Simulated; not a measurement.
A structure of (CaO)8/(CdO)6 rock salt (001) superlattice on CdO off equilibrium:

```
CELL_PARAMETERS angstrom
      3.37113     0.00000     0.00000
      0.00000     3.37113     0.00000
      0.00000     0.00000    33.78428
ATOMIC_POSITIONS crystal
  Ca 0.00000 0.00000 0.00000
  O  0.50000 0.50000 0.00000
  Ca 0.50000 0.50000 0.07207
  O  0.00000 0.00000 0.07207
  Ca 0.00000 0.00000 0.14415
  O  0.50000 0.50000 0.14415
  Ca 0.50000 0.50000 0.21622
  O  0.00000 0.00000 0.21622
  Ca 0.00000 0.00000 0.28830
  O  0.50000 0.50000 0.28830
  Ca 0.50000 0.50000 0.36037
  O  0.00000 0.00000 0.36037
  Ca 0.00000 0.00000 0.43244
  O  0.50000 0.50000 0.43244
  Ca 0.50000 0.50000 0.50452
  O  0.00000 0.00000 0.50452
  Cd 0.00000 0.00000 0.57584
  O  0.50000 0.50000 0.57584
  Cd 0.50000 0.50000 0.64641
  O  0.00000 0.00000 0.64641
  Cd 0.00000 0.00000 0.71697
  O  0.50000 0.50000 0.71697
  Cd 0.50000 0.50000 0.78754
  O  0.00000 0.00000 0.78754
  Cd 0.00000 0.00000 0.85811
  O  0.50000 0.50000 0.85811
  Cd 0.50000 0.50000 0.92868
  O  0.00000 0.00000 0.92868
```

Method: PBE (plane waves to 420 eV, PAW). Scalar-relativistic, without spin–orbit coupling. Its k-point mesh 9×9×1, Fermi–Dirac width 0.01 eV.

Q: What forces act on the atoms (eV/Å, in the order given), and what is the pressure?

A: 
```
atom     Fx     Fy      Fz
----  -----  -----  ------
Ca1   0.000  0.000  -0.464
O2    0.000  0.000   0.421
Ca3   0.000  0.000  -0.022
O4    0.000  0.000   0.033
Ca5   0.000  0.000  -0.005
O6    0.000  0.000  -0.002
Ca7   0.000  0.000   0.000
O8    0.000  0.000   0.001
Ca9   0.000  0.000   0.000
O10   0.000  0.000  -0.001
Ca11  0.000  0.000   0.005
O12   0.000  0.000   0.002
Ca13  0.000  0.000   0.022
O14   0.000  0.000  -0.033
Ca15  0.000  0.000   0.464
O16   0.000  0.000  -0.421
Cd17  0.000  0.000   0.109
O18   0.000  0.000  -0.091
Cd19  0.000  0.000  -0.008
O20   0.000  0.000  -0.052
Cd21  0.000  0.000   0.003
O22   0.000  0.000  -0.001
Cd23  0.000  0.000  -0.003
O24   0.000  0.000   0.001
Cd25  0.000  0.000   0.008
O26   0.000  0.000   0.052
Cd27  0.000  0.000  -0.109
O28   0.000  0.000   0.091
```

Pressure: 1.17 GPa.
